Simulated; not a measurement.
Unnamed-code run on Zr₂VCo₃ (R-3m, 6 atoms in the cell): self-consistent single point.

Method of the run: PBEsol with spin-orbit coupling, PAW files made with PBE (plane waves; the unnamed code).

```
CELL_PARAMETERS angstrom
      2.53941     1.46613     3.78382
     -2.53941     1.46613     3.78382
      0.00000    -2.93226     3.78382
ATOMIC_POSITIONS crystal
  Zr 0.62698 0.62698 0.62698
  Zr 0.37302 0.37302 0.37302
  V  0.00000 0.00000 0.00000
  Co 0.00000 0.50000 0.00000
  Co 0.00000 0.00000 0.50000
  Co 0.50000 0.00000 0.00000
```

Reference input (self-consistent single point, DFT, PBEsol, plane waves, PAW files made with PBE): basis.ecutwfc = 420 eV; kpoints.mp_grid.grid = 6 6 6; hamiltonian.xc = pbesol; hamiltonian.pseudopotentials = {kind: paw} (the program's default PAW files); scf.occupations.method = gaussian; scf.occupations.width = 0.2 eV. This run's input differs from it in these lines:

Unnamed-code input:
```diff
@@ -18,3 +18,6 @@
   xc: pbesol
-  pseudopotentials: { paw: { folder: ./paw }, kind: paw }
+  pseudopotentials: { paw: { folder: ./paw }, kind: paw_fr }
+magnetization:
+  noncollinear: true
+  spin_orbit: true
 scf:
```

Output (repeated stretches shortened):

```
SCF iter   1: F=—  HF=-26428.480860 eV  |F-HF|=—  |Δ(HF+E_count)|=         —  Δρ=1.94e-1  dr2=2.61e1  dr2_m=0.00e0 (ungated)  ethr=3.10e-3  |M|=0.00e0 ∫|m|=0.00e0 μB  |m|>n=0.0e0 m-floor=0.0e0 τ_xc=0.0e0  β_m=0.30  ⟨swp⟩=5.4  Hψ=7094  notcnv=0
all-band conjugate gradients solve this SCF's bands
preconditioner: auto → Kerker (q_TF=auto, 2.747 Å⁻¹)
spin=Noncollinear: Kerker preconditioning applied to the charge; magnetization (m_x, m_y, m_z) channels mix plain (no charge-response kernel on spin).
   [... lines left out ...]
SCF iter  12: F=—  HF=-26426.357535 eV  |F-HF|=—  |Δ(HF+E_count)|=   3.78e-7  Δρ=3.29e-5  dr2=1.28e-6  dr2_m=0.00e0 (ungated)  ethr=5.32e-9  |M|=0.00e0 ∫|m|=0.00e0 μB  |m|>n=0.0e0 m-floor=0.0e0 τ_xc=0.0e0  β_m=0.78  ⟨swp⟩=1.4  Hψ=1660  notcnv=0  defer=124
SCF iter  13: F=-26426.357535 eV  HF=-26426.357535 eV  |F-HF|=8.64e-8  |Δ(HF+E_count)|=   6.58e-8  Δρ=8.68e-6  dr2=8.85e-8  dr2_m=0.00e0 (ungated)  ethr=1.14e-10  |M|=0.00e0 ∫|m|=0.00e0 μB  |m|>n=0.0e0 m-floor=0.0e0 τ_xc=0.0e0  ⟨swp⟩=7.9  Hψ=6097  notcnv=0
SCF 1 converged in 13 iterations: F = -26426.357535 eV  dr2 = 8.85e-8
Magnetization: |M| = 0.0000 μB,  M = (+0.0000, +0.0000, +0.0000) μB
Absolute magnetization: 0.0000 μB (∫|m|)
  site 0: m = (+0.0000, +0.0000, +0.0000) μB, |m| = 0.0000 μB  (R = 1.14 Å)
  site 1: m = (+0.0000, +0.0000, +0.0000) μB, |m| = 0.0000 μB  (R = 1.14 Å)
  site 2: m = (+0.0000, +0.0000, +0.0000) μB, |m| = 0.0000 μB  (R = 0.99 Å)
  site 3: m = (+0.0000, +0.0000, +0.0000) μB, |m| = 0.0000 μB  (R = 0.99 Å)
  site 4: m = (+0.0000, +0.0000, +0.0000) μB, |m| = 0.0000 μB  (R = 0.99 Å)
  site 5: m = (+0.0000, +0.0000, +0.0000) μB, |m| = 0.0000 μB  (R = 0.99 Å)
Free energy (F): -26426.357535 eV
Internal energy: -26426.238965 eV  (E = F + TS)
E sigma→0 (E₀):  -26426.298250 eV
Entropy (-TS):   -0.118570 eV (-19.762 meV/atom)
Fermi energy:    17.594638 eV
   [... lines left out ...]
  atom   6  Co    -0.00000000     0.00000000    -0.00000000
--- Stress (GPa, compression-positive) ---
       -4.462113       0.000000       0.000000
        0.000000      -4.462113       0.000000
        0.000000      -0.000000      -2.145716
  P = ⅓ Tr σ = -3.6900 GPa (-36.900 kbar)
  The stress holds the Pulay correction. Without it, at fixed plane waves, as pw.x and ABINIT print it: P = -3.7925 GPa
```

The run converged in 13 iterations. No starting moments were set, so the exchange–correlation magnetic field was held at zero: the zero moments are imposed, and no magnetic state was tried. Against the reference run the pressure moves little (-3.72 to -3.69 GPa) and the largest force stays at 0.007 eV/Å.

The starting cell comes from a database of computed structures (which also holds hypothetical and non-ambient phases and stackings), without a prior relaxation at this level. With a pressure of about -4 GPa the cell is away from its equilibrium volume at this level. The unnamed code's pressure includes its estimate of the finite-basis (Pulay) stress.

Cost on one core of a shared machine: roughly 70 s.
